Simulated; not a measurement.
The starting structures come from a database of crystals and need not be the phases stable at ambient conditions.

 Where the default PAW files enter, the runs use the earlier of the program's two default sets.

Consider the following.

```xyz
10
Lattice="5.2279 0.0000 0.0000 -2.3304 4.6797 0.0000 0.0000 0.0000 4.8586" Properties=species:S:1:pos:R:3 pbc="T T T"
Si     3.4531     0.1249     1.3152
Si    -0.5557     4.5549     3.7445
Si    -1.4275     3.1467     1.3152
Si     4.3250     1.5330     3.7445
N      3.2125     0.4476     2.9881
N     -0.3150     4.2322     0.5588
N     -1.0313     3.0751     2.9881
N      3.9288     1.6046     0.5588
O      2.2927     3.7030     1.0752
O      0.6048     0.9768     3.5045
```

Space group of this cell: Cmc2_1. The cell is taken as given; by PBEsol its mean pressure is 2.2 GPa.

Computed with PBEsol (plane waves, PAW).

The current runs along the normal of the first two printed vectors; no spin-orbit coupling. Scaled by the factor s: both lengths across the current (ions clamped). The meshes follow the cell: 8×8×6 and 8×8 across at s = 0.98, 6×6×6 and 6×6 across at s = 1.00, 6×6×6 and 6×6 across at s = 1.02.

```
s     mean pressure (GPa)  slowest mid-gap decay constant κ (1/Å)
----  -------------------  --------------------------------------
0.98                 12.1                                       ?
1.00                  2.2                                   0.380
1.02                 -5.9                                   0.372
```

### Question
Take the slope of the slowest mid-gap decay constant κ against ln s from the two given rows, extrapolate to s = 0.98, and say what the run there gives.

### Answer
Slope = (0.372 − 0.380) / ln 1.02 = -0.404 1/Å. The line gives 0.380 + (-0.404) × ln 0.98 = 0.388 1/Å. The run gives 0.386 1/Å, 0.002 1/Å under the line, 26 % of the predicted step.
